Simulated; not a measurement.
The program is run on CrCuSe₂ (P1, 4 atoms in the cell), and the run fails. The aim is a self-consistent single point with DFT, PBE, plane waves, default PAW files.

Cell that was meant: a = 6.9184 Å, b = 6.9184 Å, c = 6.9184 Å, α = 30.44°, β = 30.44°, γ = 30.44°.

Part of the input:

Input:
```yaml
# CrCu2Se2
crystal:
  lattice:
    - [1.816057, 1.048501, 6.592979]
[...]
    - { symbol: Cu, position: [0.494997, 0.500211, 0.508279] }
    - { symbol: Se, position: [0.274188, 0.260105, 0.266998] }
    - { symbol: Se, position: [0.737245, 0.719179, 0.740489] }
    - { symbol: Cu, position: [0.482567, 0.502539, 0.512738] }
basis:
  ecutwfc: 30.9 Ry
kpoints:
```

Log, with long lists cut:

```
SCF iter   1: F=—  HF=66522.545786 eV  |F-HF|=—  |Δ(HF+E_count)|=         —  Δρ=8.13e-1 (↑7.96e-1 ↓8.13e-1)  dr2=1.99e3  dr2_m=2.76e0  M=0.913 μB ∫|m|=0.987 μB  β_m=0.30  ethr=3.10e-3  ⟨swp⟩=24.0  Hψ=68117  notcnv=0  defer=20
Mixer restart at iter 1: flushing history
all-band conjugate gradients solve this SCF's bands
preconditioner: auto → Kerker (q_TF=auto, 2.778 Å⁻¹)
   [... lines left out ...]
SCF iter  17: F=—  HF=66841.524817 eV  |F-HF|=—  |Δ(HF+E_count)|=   1.13e-6  S|Δr|=    0.00e0  Δρ=1.04e-5 (↑4.20e-6 ↓1.04e-5)  dr2=4.60e-8  dr2_m=2.47e-8  M=2.293 μB ∫|m|=2.506 μB  β_m=0.89  ethr=1.19e-10  ⟨swp⟩=39.8  Hψ=97608  notcnv=0
SCF iter  18: F=66841.524817 eV  HF=66841.524817 eV  |F-HF|=7.39e-9  |Δ(HF+E_count)|=   8.85e-8  S|Δr|=    0.00e0  Δρ=5.64e-6 (↑1.81e-6 ↓5.64e-6)  dr2=1.34e-8  dr2_m=6.91e-9  M=2.293 μB ∫|m|=2.506 μB  ethr=5.47e-11  ⟨swp⟩=5.8  Hψ=27179  notcnv=0
Error: refused after 18 iterations: one_centre_occupation = 4.63e0 (threshold 2.00e0); read on the Cu atom at site 4 (counted from 0), in its partial waves of l = 1. The loop had accepted its state. The figure is how many electrons the atom's PAW partial-wave expansion lays in one spin orbital inside its sphere. Of a state that the partial waves describe, at an atom whose sphere does not reach far into another's, it is at most what a level can hold: about one, and more with the corrected tetrahedra; the threshold leaves room over one. Most likely the run has filled a ghost state, a level that the dataset's projectors bind and the atom lacks (a dataset that is sound under one [...]
```

What is wrong, and how is it fixed?

The fault is one atom entered twice. Two nuclei at or near one point give a huge ion-ion repulsion and overlapping cores, and the electron count is too high as well. To fix it, remove the duplicate atom. The run ended without a result after 18 iterations.

An input that runs soundly differs in these lines (not the only fix; some lines may just follow from the change or write a value another way):
```diff
-# CrCu2Se2
+# CrCuSe2
-    - { symbol: Cu, position: [0.482567, 0.502539, 0.512738] }
```

With that input, the run converged in 16 iterations: free energy E − TS (on the zero of these files) -20941.4203 eV; Fermi level (on the code's own zero) 11.16 eV; pressure 2.67 GPa; largest force (vector length) 1.848 eV/Å; size of the cell's spin moment 3.00 μB (DFT, PBE, plane waves, default PAW files).

On the sound input: the starting cell was generated: these elements placed on a structure prototype, without a prior relaxation; it need not be a known phase or ordering of this composition. Its atoms were displaced at random from the sites of space group no. 166. With one magnetic atom in the cell only a parallel order is possible. Forces in this geometry exceed 1 eV/Å. The program's pressure includes its estimate of the finite-basis (Pulay) stress. Without a gap this mesh is coarse (it stands for a supercell whose shortest vector is 18 Å).
